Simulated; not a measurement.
Starting structure for the (111) surface of fcc Ir, one row in 3 of the top plane missing (bottom of the slab: a bare face, its two planes held).

```xyz
17
Lattice="2.7372 0.0000 0.0000 -4.1058 7.1114 0.0000 0.0000 0.0000 27.5000" Properties=species:S:1:pos:R:3 pbc="T T T"
Ir    -2.7372     6.3213     8.1627
Ir     0.0000     1.5803     8.1627
Ir    -1.3686     3.9508     8.1627
Ir    -1.3686     5.5311    10.3976
Ir     1.3686     0.7902    10.3976
Ir     0.0000     3.1606    10.3976
Ir    -2.7372     4.7410    12.6325
Ir     0.0000     0.0000    12.6325
Ir    -1.3686     2.3705    12.6325
Ir    -1.3686     3.9508    14.8675
Ir    -2.7372     6.3213    14.8675
Ir     0.0000     1.5803    14.8675
Ir     0.0000     3.1606    17.1024
Ir    -1.3686     5.5311    17.1024
Ir     1.3686     0.7902    17.1024
Ir    -2.7372     4.7410    19.3373
Ir     0.0000     0.0000    19.3373
```

Level of theory: PBE (plane waves to 420 eV, PAW).

Slab: 17 atoms, 11.2 Å thick at the start with caps and adatoms (thin: gaps and levels are the slab's own); k 16x6x1, smearing 0.1 eV, dipole-corrected; 6 atoms held, the rest relaxed; held to the part of the start's symmetry that mesh and held atoms allow; no spin, no spin-orbit, no U. Held atoms (counted from 1): 1, 2, 3, 4, 5, 6.

### Question
Which atoms move most when this structure relaxes, how far, and what energy is gained?

### Answer
the energy falls by 0.31 eV. In PBE it is, or lies within 0.01 eV a 1x1 cell of, the lowest of the 2 structures of its composition computed so far; subsurface sites and larger cells were not tried. Moves over a fifth of the largest (Å, atoms counted from 1):

| atom | Δx | Δy | Δz |
|---|---|---|---|
| Ir17 | 0.00 | -0.09 | -0.15 |
| Ir16 | 0.00 | 0.08 | -0.15 |
| Ir14 | 0.00 | -0.02 | -0.08 |
| Ir15 | 0.00 | 0.08 | 0.01 |

Path of the relaxation:

```csv
step,E − E_final (eV),largest force component (eV/Å)
1,0.313,1.310
2,0.092,1.168
3,0.006,0.136
5,0.000,0.024
6,0.000,0.007
```
